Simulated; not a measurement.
This concerns the formation energy of WSi12 (P6/mmm) from the elements. Reaction: W (bcc) + 12 Si (diamond) → WSi12 (P6/mmm). The sign is products less reactants. The value is per atom of the solid.

WSi12 (P6/mmm), 13 atoms in the cell; this is a structure built by hand that this text hasn't matched to a measured one; spin state with PBE: run without spin, k-point mesh 8×6×6 on the run's own vectors.
```xyz
13
Lattice="0.0000 0.0000 5.2472 7.1657 0.0000 0.0000 -3.5828 6.2057 0.0000" Properties=species:S:1:pos:R:3 pbc="T T T"
W      0.0000     0.0000     0.0000
Si     2.3900     0.0000     3.8588
Si     1.1950     2.0698     3.8588
Si     5.9707     2.0698     3.8588
Si     4.7756     0.0000     3.8588
Si     2.3878     4.1358     3.8588
Si    -2.3878     4.1358     3.8588
Si     2.3900     0.0000     1.3884
Si     1.1950     2.0698     1.3884
Si     5.9707     2.0698     1.3884
Si     4.7756     0.0000     1.3884
Si     2.3878     4.1358     1.3884
Si    -2.3878     4.1358     1.3884
```

W (bcc, Im-3m), 1 atom in the cell; spin state with PBE: run without spin, k-point mesh 26×26×26 on the run's own vectors. Conventional cell: a = b = c = 3.1838 Å, α = β = γ = 90.00°.

Si (diamond, Fd-3m), 2 atoms in the cell, k-point mesh 10×10×10 on the run's own vectors. Conventional cell: a = 5.470 Å, b = 5.470 Å, c = 5.470 Å, α = 90.00°, β = 90.00°, γ = 90.00°.

All numbers come from an electronic-structure code, plane waves with PAW, its PAW set soft_1, cutoff 420 eV. The structures are at rest with PBE. Neutral cells; Fermi-Dirac smearing of at most 0.10 eV in the solids, energies taken to zero width. A dispersion term (D3(BJ), or D4 for r2SCAN) was computed beside these levels and is taken off wherever the name lacks it. Static lattices, no vibrational contributions. No structure search was made; lower ones may exist. Spin-orbit coupling is left out.

Problem. Estimate the value that PBE returns for this input.

Solution. 0.37 eV/atom, for W (bcc) + 12 Si (diamond) → WSi12 (P6/mmm).
